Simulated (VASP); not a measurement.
## CsBr: energy against strain

CsBr (CsCl type, Pm-3m, 38.333 Å³/atom and stress up to 0.01 GPa in the relaxed cell, cube axes along x, y and z) under a strain ε along a cube axis (axis z), the other axes held. PBEsol in VASP (plane waves, PAW), 480 eV, 8×8×8 Γ-centred mesh, Gaussian smearing 0.05 eV; ions are relaxed, or left where forces stay under 0.02 eV/Å, within the symmetry of each cell.

Here s stands for strain and y for E less E0.

| strain (%) | E less E0 (meV/atom) |
|---|---|
| -1.50 | 0.88 |
| -1.00 | 0.39 |
| -0.50 | 0.10 |
| 0.00 | 0.00 |
| 0.50 | 0.08 |
| 1.00 | 0.35 |
| 1.50 | 0.79 |
| 3.00 | ? |

Fit y of the 7 rows that show it with a parabola. Least squares gives y = -0.002 - 0.0264·s + 0.3719·s². Residuals (row less fit): 0.006, -0.006, -0.004, 0.002, 0.002, 0.006, -0.005; standard error 0.006 (degrees of freedom: 4). Twice the quadratic coefficient over the volume, 2 × 0.3719 meV × 10⁴ × 0.1602 / 38.333 Å³, is the elastic constant C11 = 31.1 ± 0.2 GPa (± standard error of the fit, which holds the terms cut off).

Q: Estimate the missing y (s = 3.00); what did the run itself give?

A: y = -0.002 - 0.0264 × 3.0 + 0.3719 × 3.0² = 3.266 meV/atom. The calculation gives 3.15 meV/atom, 0.116 meV/atom below the prediction (3.7 % of the range of y in the table). The row lies outside the fitted rows, so this is an extrapolation. From the scatter of the fitted rows alone, a prediction at this place has a standard error of 0.025 meV/atom, so the miss is 4.6 times that.

A polynomial of degree 3 through the 12 other runs of the series gives 3.14 there, so most of the miss is curvature that the fit leaves out. Rows are the converged runs of the series near zero and its far end, less any whose ions stayed unrelaxed beside relaxed ones; series whose fitted rows scatter by over a few per cent of the range, as at a crossing or softening among them, aren't shown in this form. Most that stay on the fit to the last digits aren't either.
